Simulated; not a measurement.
Input:

```xyz
2
Lattice="0.0166 2.9759 2.9329 2.8993 -0.0304 2.9799 2.8685 2.9921 0.0004" Properties=species:S:1:pos:R:3 pbc="T T T"
S      4.3282     4.4635     4.4320
Cd     0.0101    -0.0103     0.0029
```

No spin polarisation.

All numbers come from DFT with PBE, PAW potentials and a 420 eV plane-wave cutoff, no SOC. k-mesh 10×10×10 (Γ-centred); smearing 0.05 eV (Fermi–Dirac).

Problem. Predict the band gap.

Solution. 1.00 eV.

Problem. What gap character does the calculation give?

Solution. Direct at Γ.

The cells carry an imposed strain or load. Stability against distortions was not tested. The cell was made from CdS in the zinc blende structure (space group F-43m, No. 216) by this change: strain tensor (xx, yy, zz, yz, xz, xy) = (−2.96, +1.21, −0.24, −0.79, +0.80, −0.24) %.
